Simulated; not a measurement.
## Response to strain in Cu3SbS4

The reference is Cu3SbS4 (space group I-42m, No. 121).

```yaml
crystal:
  lattice:
    - [-2.66991, 2.66991, 5.31753]
    - [2.66991, -2.66991, 5.31753]
    - [2.66991, 2.66991, -5.31753]
  atoms:
    - { symbol: S, position: [0.59913, 0.59913, 0.46589] }
    - { symbol: S, position: [0.40087, 0.86676, 0.00000] }
    - { symbol: S, position: [0.13324, 0.13324, 0.53411] }
    - { symbol: S, position: [0.86676, 0.40087, 0.00000] }
    - { symbol: Sb, position: [0.00000, 0.00000, 0.00000] }
    - { symbol: Cu, position: [0.25000, 0.75000, 0.50000] }
    - { symbol: Cu, position: [0.75000, 0.25000, 0.50000] }
    - { symbol: Cu, position: [0.50000, 0.50000, 0.00000] }
```

Cartesian axes are those of the cell as printed.

Strains are applied to the cell and any free atomic positions relax; under biaxial strain the out-of-plane vector relaxes too.

Level of theory: PBEsol, no spin-orbit coupling.

Notes on the quantities. energy relative to the base: free energy F; pressure: mean of the normal stresses, compression positive.

```csv
case,energy relative to the base,volume per atom,pressure
base,0 meV/atom,18.95 Å³,0.0 GPa
"biaxial strain −2.25 %, plane normal [001], relaxed out of plane",+5.0 meV/atom,[?],1.3 GPa
"biaxial strain −1.50 %, plane normal [001], relaxed out of plane",+2.2 meV/atom,18.76 Å³,[?]
"biaxial strain −0.75 %, plane normal [001], relaxed out of plane",+0.5 meV/atom,18.86 Å³,0.4 GPa
```

Q: What belongs in the blanks?

A: 
- biaxial strain −2.25 %, plane normal [001], relaxed out of plane, volume per atom: 18.66 Å³
- biaxial strain −1.50 %, plane normal [001], relaxed out of plane, pressure: 0.8 GPa

PBEsol leaves the base without a gap, though real Cu3SbS4 is a semiconductor. The k-mesh is 12×12×12. No phonon test of stability was made. All final runs are without spin polarisation.
